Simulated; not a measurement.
GaAs in the zinc blende type, held in plane at the (001) lattices named and relaxed along the normal at PBE; compressive side. Left out are strains over 5 %, unequal in-plane strains and gaps under 0.1 eV.

Methods: PBE (plane waves to 420 eV, PAW); HSE06 (plane waves to 420 eV, PAW). Geometries and values that name no level are of the first. Spin–orbit coupling is left out; PBE gaps are too small against experiment. HSE06 ran on meshes of its own (5×5×4); its edges and gaps are taken over the mesh and over extra points off it, mostly where PBE has its edges.

| in-plane lattice of | in-plane strain (%) | HSE06 gap (eV) |
|---|---|---|
| GaP | -4.160 | 1.22 |
| AlP | -4.130 | 1.22 |
| AlAs -3 % | -3.280 | 1.19 |
| GaP +1 % | -3.200 | 1.19 |
| GaAs -3 % | -2.970 | 1.18 |
| GaP +2 % | -2.240 | 1.14 |
| GaAs -2 % | -1.970 | 1.13 |
| Ge -2 % | -1.640 | 1.11 |
| AlAs -1 % | -1.280 | 1.09 |
| GaAs -1 % | -0.9700 | 1.07 |
| AlAs | -0.2800 | withheld |
| ZnSe | -0.2200 | 1.03 |

Q: Fit y = a + b x to the rows shown by least squares, with x the second column and y the third, and predict the withheld row.

A: The fit gives a = 1.028 and b = -0.0486, with a root-mean-square miss of 0.006 on the rows shown. At x = -0.2800 it predicts 1.04; the run gives 1.03, a miss of +0.01.
